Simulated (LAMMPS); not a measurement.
Symmetric tilt boundaries about [1-10] in Si (diamond structure) at 0 K, each the lowest of many starting structures.

Level of theory: classical force field (static), pair style edip, file Si.edip (LAMMPS).

```json
[
 {"rotation (°)": "20.1", "energy": "1.06 J/m²", "Σ": "33", "excess volume": "0.07 Å", "plane": "(118)"},
 {"rotation (°)": "38.9", "energy": "0.916 J/m²", "Σ": "9", "excess volume": "0.13 Å", "plane": "(114)"},
 {"rotation (°)": "70.5", "energy": "0.822 J/m²", "Σ": "3", "excess volume": "0.25 Å", "plane": "(112)"},
 {"rotation (°)": "86.6", "energy": "0.823 J/m²", "Σ": "17", "excess volume": "0.17 Å", "plane": "(223)"},
 {"rotation (°)": "109", "energy": "0.000 J/m²", "Σ": "3", "excess volume": "-0.06 Å", "plane": "(111)"},
 {"rotation (°)": "121", "energy": "0.923 J/m²", "Σ": "33", "excess volume": "0.22 Å", "plane": "(554)"},
 {"rotation (°)": "130", "energy": "0.745 J/m²", "Σ": "11", "excess volume": "0.08 Å", "plane": "(332)"}
]
```

Caution (rows 20.1; 38.9; 70.5; 86.6; 121; 130): the lowest energy was reached by under three starts, so a lower structure may have been missed.

The (111) twin costs nothing here because EDIP's short range doesn't tell its stacking from the perfect crystal's; in real silicon its energy is small but positive. Its excess volume should then be zero too, so the -0.06 Å is an artefact, and the other excess volumes may be off by a similar amount.
